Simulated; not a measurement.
Base system: Ni in the diamond structure (space group Fd-3m, No. 227; a = 5.1052 Å; ferromagnetic; a hypothetical phase, not in the database extracts checked; relaxed with 0.1 eV smearing). Axes: x, y, z lie along the cube axes.

(Cell as relaxed with PBE.)

Levels (PAW): PBE (420 eV, scalar-relativistic without spin-orbit coupling); PBEsol (420 eV, no spin-orbit coupling).

Each level relaxes its own structure.

```csv
base,PBE,PBEsol
volume per atom,16.63 Å³,15.73 Å³
lattice parameter a,5.105 Å,5.011 Å
band gap,zero,zero
largest site moment,0.83 μB,0.82 μB
```

Now apply this change: tensor shear ε_yz = −0.26 % (engineering shear γ = -0.0052); the atoms relax in the strained cell.

| quantity | PBE | PBEsol |
|---|---|---|
| shortest interatomic distance | 2.210 Å | [?] |
| stress (xx, yy, zz, yz, xz, xy; compression positive) | (0.0, 0.0, 0.0, -0.1, 0.0, 0.0) GPa | [?] |
| magnetic state | ferromagnetic | [?] |

### Question
Predict the PBEsol column.

### Answer

- shortest interatomic distance, PBEsol: 2.169 Å
- stress (xx, yy, zz, yz, xz, xy; compression positive), PBEsol: (0.0, 0.0, 0.0, -0.2, 0.0, 0.0) GPa
- magnetic state, PBEsol: ferromagnetic

PBE's shortest interatomic distance lies 0.041 Å above PBEsol's (1.9 %); the two agree on the magnetic state. Neither level is exact; PBEsol is the comparison here, not a measurement.

Other magnetic orders, which the real material may have, were not ruled out. With compression positive, a negative yz stress under a negative yz strain means a negative shear modulus: at both levels this hypothetical phase is unstable against the shear, and only its symmetry holds it in the cubic cell. No phonon test of stability was made.
